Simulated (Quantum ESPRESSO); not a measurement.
Quantum ESPRESSO is run on PtSe₂ (P-3m1, 3 atoms in the cell), and the run fails. The aim is a self-consistent single point with DFT, PBEsol, plane waves, SSSP 1.1.2 efficiency (PBE) pseudopotentials.

Cell that was meant: a = 3.6909 Å, b = 3.6909 Å, c = 5.7787 Å, α = 90.00°, β = 90.00°, γ = 120.00°.

Part of the input:

```fortran
ATOMIC_POSITIONS {alat}
Pt    0.0000000000    0.0000000000    0.0000000000
Se    0.5000000000    0.2886751346    1.2127815142
Se1    0.0000000000    0.5773502692    0.3528857431
K_POINTS {automatic}
8 8 5  0 0 0
```

The program printed (abridged):

```
     This program is part of the open-source Quantum ESPRESSO suite
     for quantum simulation of materials; please cite

 %%%%%%%%%%%%%%%%%%%%%%%%%%%%%%%%%%%%%%%%%%%%%%%%%%%%%%%%%%%%%%%%%%%%%%%%%%%%%%
     Error in routine read_cards (3):
     species Se1 in ATOMIC_POSITIONS is nonexistent
 %%%%%%%%%%%%%%%%%%%%%%%%%%%%%%%%%%%%%%%%%%%%%%%%%%%%%%%%%%%%%%%%%%%%%%%%%%%%%%

     stopping ...
```

Q: From the messages shown, name the fault and mend the input.

A: The fault is an atom label that is not in the list of species. Labels in the positions must match the species card. To fix it, correct the label. The program stopped before any SCF iteration.

The sound input it was made from differs as follows (other fixes are possible):
```diff
-Se1    0.0000000000    0.5773502692    0.3528857431
+Se    0.0000000000    0.5773502692    0.3528857431
```

With that input, the run converged in 11 iterations: free energy E − TS -4039.8589 eV; top of the valence band (on the code's own zero) 8.94 eV; gap on the k-point mesh 0.48 eV; pressure 0.30 GPa; largest force (vector length) 0.072 eV/Å (DFT, PBEsol, plane waves, SSSP 1.1.2 efficiency (PBE) pseudopotentials).

On the sound input: the starting cell comes from a database of computed structures (which also holds hypothetical and non-ambient phases and stackings), without a prior relaxation at this level. Its lattice was rescaled by a random factor within 2.5 % of one. Its layers stand much further apart than in real bulk PtSe₂, which is a semimetal, so the gap above is not that of the real crystal. Spin-orbit coupling is off.
